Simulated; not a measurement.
Unnamed-code run on TlGeCl3 (Cm, 5 atoms in the cell): self-consistent single point.

Level of theory: LDA (PW92), default PAW files made with PBE (plane waves; the unnamed code).

The change in words: lattice scaled by 0.98; basis.ecutrho_ratio: default → 8. Reference geometry:
```
CELL_PARAMETERS angstrom
      3.77602    -3.72119     0.00000
      3.77602     3.72119     0.00000
     -0.10040     0.00000     5.29437
ATOMIC_POSITIONS crystal
  Tl 0.98922 0.98922 0.00042
  Ge 0.48050 0.48050 0.53254
  Cl 0.02002 0.49696 0.52311
  Cl 0.49696 0.02002 0.52311
  Cl 0.50313 0.50313 0.99439
```

Reference input (self-consistent single point, DFT, LDA (PW92), plane waves, default PAW files made with PBE): basis.ecutwfc = 420 eV; kpoints.mp_grid.grid = 4 4 4; hamiltonian.xc = lda; hamiltonian.pseudopotentials = {kind: paw} (the program's default PAW files); scf.occupations.method = fixed. This run's input differs from it in these lines:

Unnamed-code input:
```diff
@@ -2,5 +2,5 @@
   lattice:
-    - [3.77601500, -3.72118600, 0.00000000]
-    - [3.77601500, 3.72118600, 0.00000000]
-    - [-0.10039900, 0.00000000, 5.29436800]
+    - [3.70049500, -3.64676200, 0.00000000]
+    - [3.70049500, 3.64676200, 0.00000000]
+    - [-0.09839100, 0.00000000, 5.18848100]
   atoms:
@@ -13,2 +13,3 @@
   ecutwfc: 420.0 eV
+  ecutrho_ratio: 8
 kpoints:
```

Output, abridged:

```
SCF iter   1: F=—  HF=-18498.434039 eV  |F-HF|=—  |Δ(HF+E_count)|=         —  Δρ=5.73e-3  dr2=4.71e-2  ethr=1.77e-3  ⟨swp⟩=4.5  Hψ=2594  notcnv=0  defer=44
all-band conjugate gradients solve this SCF's bands
preconditioner: auto → Resta (q_TF=auto, 2.282 Å⁻¹)
SCF iter   2: F=—  HF=-18498.417888 eV  |F-HF|=—  |Δ(HF+E_count)|=   1.62e-2  Δρ=2.87e-3  dr2=9.14e-3  ethr=9.82e-5  ⟨swp⟩=2.9  Hψ=1356  notcnv=0  defer=71
   [... lines left out ...]
SCF iter   4: F=—  HF=-18498.415154 eV  |F-HF|=—  |Δ(HF+E_count)|=   9.31e-6  Δρ=1.71e-4  dr2=3.69e-5  ethr=7.23e-7  ⟨swp⟩=2.0  Hψ=1230  notcnv=0  defer=45
SCF iter   5: F=—  HF=-18498.415122 eV  |F-HF|=—  |Δ(HF+E_count)|=   3.17e-5  Δρ=6.83e-5  dr2=8.11e-6  ethr=7.69e-8  ⟨swp⟩=2.0  Hψ=1242  notcnv=0  defer=25
SCF iter   6: F=—  HF=-18498.415124 eV  |F-HF|=—  |Δ(HF+E_count)|=   1.61e-6  Δρ=1.32e-5  dr2=3.94e-7  ethr=1.69e-8  ⟨swp⟩=2.8  Hψ=1212  notcnv=0  defer=25
SCF iter   7: F=-18498.415124 eV  HF=-18498.415124 eV  |F-HF|=8.56e-9  |Δ(HF+E_count)|=  4.62e-10  Δρ=3.00e-6  dr2=2.77e-8  ethr=2.08e-10  ⟨swp⟩=11.3  Hψ=3520  notcnv=0
SCF 1 converged in 7 iterations: F = -18498.415124 eV  dr2 = 2.77e-8
Free energy (F): -18498.415124 eV
Internal energy: -18498.415124 eV  (E = F + TS)
E sigma→0 (E₀):  -18498.415124 eV
Fermi energy:    5.267905 eV
--- Forces (eV/Å), atoms counted from 1 ---
  atom   1  Tl    -0.05266634     0.00000000    -0.06822216
  atom   2  Ge     0.14330218     0.00000000    -0.07423475
  atom   3  Cl    -0.05207800     0.06597857     0.03971027
  atom   4  Cl    -0.05207800    -0.06597857     0.03971027
  atom   5  Cl     0.01353457     0.00000000     0.06304991
--- Stress (GPa, compression-positive) ---
       -1.222769       0.000000       0.000809
        0.000000      -1.241459       0.000000
        0.000810       0.000000      -1.186665
  P = ⅓ Tr σ = -1.2170 GPa (-12.170 kbar)
  The stress holds the Pulay correction. Without it, at fixed plane waves, as pw.x and ABINIT print it: P = -1.2298 GPa
```

The run converged in 7 iterations. Against the reference run the free energy goes down by 22.1 meV/atom, the pressure goes from -2.75 to -1.22 GPa, the largest force, on Ge in both runs, keeps its size (0.163 to 0.161 eV/Å) but nearly reverses its direction, and the gap on the mesh goes from 1.230 to 0.977 eV.

The starting cell comes from a database of computed structures (which also holds hypothetical and non-ambient phases and stackings), without a prior relaxation at this level. Its lattice was rescaled by up to half a per cent. One atom was moved a little off its site on purpose. For this run, on top of that: lattice scaled by 0.98. Spin-orbit coupling is off. The unnamed code's pressure includes its estimate of the finite-basis (Pulay) stress.
